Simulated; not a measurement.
This concerns the strain energy of Zn, cell A over cell B. The value is E(A) − E(B), in meV per atom.

A: Zn (hcp, P6₃/mmc), 2 atoms in the cell, strained: lattice held at the given values, k-point mesh 20×20×10 on the run's own vectors.
```
CELL_PARAMETERS angstrom
      2.69168     0.00000     0.00000
     -1.34584     2.33106     0.00000
      0.00000     0.00000     4.84502
ATOMIC_POSITIONS crystal
  Zn 0.00000 0.00000 0.00000
  Zn 0.33333 0.66667 0.50000
```

B: Zn (hcp, P6₃/mmc), 2 atoms in the cell, strained: lattice held at the given values, k-point mesh 20×20×9 on the run's own vectors.
```yaml
crystal:
  lattice:
    - [2.66433, 0.00000, 0.00000]
    - [-1.33217, 2.30738, 0.00000]
    - [0.00000, 0.00000, 4.94500]
  atoms:
    - { symbol: Zn, position: [0.00000, 0.00000, 0.00000] }
    - { symbol: Zn, position: [0.33333, 0.66667, 0.50000] }
```

All numbers come from an electronic-structure code, plane waves with PAW, the program's default PAW set, cutoff 420 eV, 500 eV for r2SCAN. The structures are at rest with PBE, within the held lattices; other levels are single points on them. Neutral cells; Fermi-Dirac smearing of at most 0.10 eV in the solids, energies taken to zero width. The lattices are those relaxed with PBE or held as stated, so at other levels the solids can be strained, which adds to the spread. A dispersion term (D3(BJ), or D4 for r2SCAN) was computed beside these levels and is taken off wherever the name lacks it. Static lattices, no vibrational contributions.

**Question.** Predict the value from PBE.

**Answer.** 2.5 meV/atom for A less B, too close to call.

**Question.** How does the value move with the functional?

**Answer.** 
| Method | value (meV/atom) | less PBE |
|---|---|---|
| r2SCAN | 4 | 2 |

The levels span only about 2 meV/atom, too little to tell them apart.
